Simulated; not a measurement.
# The (11-21) surface of MoP in its 1x1 cell (cut with top plane Mo, bottom plane P), outermost plane spacing 0.72 Å in the ideal cut

All values below come from PBE (plane waves to 420 eV, PAW).

Model: 16-atom slab, Mo8P8, 10.8 Å thick at the start, 9x9x1 mesh, Fermi-Dirac 0.1 eV, dipole correction, all atoms relaxed; no symmetry held; no spin, no spin-orbit, no U.

The surface energy (mean of two unlike faces) is 2.35 J/m² and the surface energy before relaxation (mean of two unlike faces) is 2.69 J/m². The work function of the top face is 4.12 eV and the energy released by relaxation is 0.86 eV. The cost is about 30 core-minutes (a rough figure).
